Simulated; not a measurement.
## Pulling apart bcc Ta on a (100) plane

A periodic column of 8 atoms of bcc Ta on a (100) plane, 13.3 Å high with a cross-section of 11.02 Å², is opened rigidly by δ between two planes (Ta and Ta) that lie 1.66 Å apart in the crystal; no atom relaxes. E is the energy per area over the closed crystal. It reaches 5.24 J/m² at δ = 3.5 Å and 5.471 J/m² at 7 Å, which is taken as W, the work of separation into unrelaxed faces. Rose's binding relation, made for metals, has E = W·[1 - (1 + t)·exp(-t)] with t = δ/λ, so each row gives a t, and t should be a line through zero in δ. At large t a small error in W moves t much: 1 % in W is about 0.05 at t = 3. Level of theory: PBE (plane waves to 420 eV, PAW). All rows share a 13×13×4 k mesh and Fermi-Dirac smearing of 0.1 eV (energies taken to zero smearing), without spin polarisation or spin-orbit coupling.

```
δ (Å)     t  E (J/m²)
-----  ----  --------
0.30   0.42     0.361
0.45   0.64     0.733
0.60   0.86     1.170
0.80   1.17     1.790
1.00   1.48     2.386
1.70      ?         ?
```

Taking a straight line for t over the 5 complete rows: With u = δ - 0.63, the rows have u = -0.33000, -0.18000, -0.03000, 0.17000, 0.37000. Means: u 0, t 0.914. About the means, the sum of products is 0.46690 and the sum of squares of u is 0.30800; the slope is their ratio. Least squares gives t = 0.914 + 1.516·u. Residuals (row less fit): 0.006, -0.001, -0.009, -0.002, 0.005; standard error 0.007 (degrees of freedom: 3). The slope gives λ = 0.66 Å, and the line's value at δ = 0 is -0.04, where the relation has zero. The relation's largest opening stress is W/(e·λ) = 5.471/(2.718 × 0.66) × 10 = 30 GPa; the steepest step between computed openings has 31 GPa.

Question: Predict the withheld t at δ = 1.70 from the fit, and compare with the calculation.

Answer: u = 1.07000, so t = 0.914 + 1.516 × 1.07000 = 2.536. The calculation gives 2.44, 0.096 below the prediction (4.8 % of the range of t in the table). The row lies outside the fitted rows, so this is an extrapolation.

 Openings of 0.15, 1.3, 2.2 and 2.8 Å were run too and aren't shown. Only series are tabulated where E rises all the way to W of 0.6 J/m² or more and the shown t lie near a line through zero, so the table doesn't show how often the relation holds.

In energy, the predicted t means E = 5.471 × [1 - (1 + 2.54)·exp(-2.54)] = 3.94 J/m², against 3.83 J/m² from the run.

Each row is one calculation, so residuals can be the form's limits or numerical noise.
